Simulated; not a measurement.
**LaBr3 (P6₃/m, No. 176)**

The numbers are results of PBE-D3(BJ) (PAW), not measurements.

Run with plane-wave cutoff 500 eV, scalar-relativistic PAW data made under PBE.

Cell (relaxed at this level):

```yaml
crystal:
  lattice:
    - [3.96950, -6.87537, 0.00000]
    - [3.96950, 6.87537, 0.00000]
    - [0.00000, 0.00000, 4.48948]
  atoms:
    - { symbol: La, position: [0.33333, 0.66667, 0.25000] }
    - { symbol: La, position: [0.66667, 0.33333, 0.75000] }
    - { symbol: Br, position: [0.38283, 0.29717, 0.25000] }
    - { symbol: Br, position: [0.08567, 0.38283, 0.75000] }
    - { symbol: Br, position: [0.70283, 0.08567, 0.25000] }
    - { symbol: Br, position: [0.61717, 0.70283, 0.75000] }
    - { symbol: Br, position: [0.91433, 0.61717, 0.25000] }
    - { symbol: Br, position: [0.29717, 0.91433, 0.75000] }
```

- volume per atom: 30.63 Å³/atom
- equilibrium lattice constant a: 7.939 Å
- c axis length: 4.489 Å

Spin–orbit coupling is not included.

The computed numbers hold no vibrational or temperature effects.
